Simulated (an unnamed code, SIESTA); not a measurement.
Ni3Fe (P1, 4 atoms in the cell) computed with different codes at matched settings

Self-consistent single point, at a second geometry (atoms moved at random). First geometry:

```xyz
4
Lattice="3.6033 0.0000 0.0000 0.0000 3.6033 0.0000 0.0000 0.0000 3.6033" Properties=species:S:1:pos:R:3 pbc="T T T"
Fe     0.0000     0.0000     0.0000
Ni     0.0000     1.8016     1.8016
Ni     1.8016     0.0000     1.8016
Ni     1.8016     1.8016     0.0000
```
Moments meant for the start (each program seeds them in its own way; μB, in the order of the atoms Fe Ni Ni Ni): 3.0 0.5 0.5 0.5.

Second geometry:
```
Ni3Fe
1.0
    3.60325     0.00000     0.00000
    0.00000     3.60325     0.00000
    0.00000     0.00000     3.60325
Fe Ni
1 3
Cartesian
  0.07565  -0.06774  -0.02709
 -0.01668   1.81107   1.86001
  1.77566   0.08732   1.77000
  1.76861   1.77259   0.00033
```
Moments meant for the start (each program seeds them in its own way; μB, in the order of the atoms Fe Ni Ni Ni): 3.0 0.5 0.5 0.5.

Shared settings, as the unnamed code writes them: kpoints.mp_grid.grid = 7 7 7; scf.occupations.method = fermi_dirac; scf.occupations.width = 0.0073 Ry. Potentials and cutoffs stand in the table.

```json
[
 {"code": "SIESTA", "model": "GGA PBE, numerical atomic orbitals TZP, PseudoDojo PBE standard norm-conserving potentials (rewritten from UPF to PSML)", "ΔF from the first geometry (meV/atom)": "26.8", "pressure (GPa)": "-9.29", "largest force (eV/Å)": "0.809", "size of the net moment (μB/atom)": "1.24", "cutoff": "grid 400 Ry"},
 {"code": "unnamed code", "model": "PBE, PAW files", "ΔF from the first geometry (meV/atom)": "26.0", "pressure (GPa)": "-7.08", "largest force (eV/Å)": "0.840", "size of the net moment (μB/atom)": "1.23", "cutoff": "default"}
]
```

Size of the force on each atom (eV/Å): Sizes of forces hide their directions.

```json
[
 {"code": "SIESTA", "Fe1": "0.782", "Ni2": "0.468", "Ni3": "0.809", "Ni4": "0.464"},
 {"code": "unnamed code", "Fe1": "0.785", "Ni2": "0.481", "Ni3": "0.840", "Ni4": "0.478"}
]
```

On the unnamed code's run: the magnetic order is the one reached from the typed start; others were not searched systematically.

The spread over the programs that give each value: ΔF from the first geometry within 0.8 meV/atom; pressure within 2.21 GPa; largest force within 0.031 eV/Å; size of the net moment within 0.01 μB/atom.

SIESTA uses small atom-centred bases, whose incompleteness enters pressures, forces and empty levels differently from a plane-wave cutoff. The unnamed code's pressure is given at a fixed set of plane waves, as the other plane-wave codes print theirs; with its correction for the finite basis it is -6.95 GPa.

The starting cell has typed, rounded lattice constants, without a prior relaxation at this level. Its lattice was rescaled by a random factor within 2.5 % of one. For this run, on top of that: atoms moved at random.

Keys are those of the unnamed code.
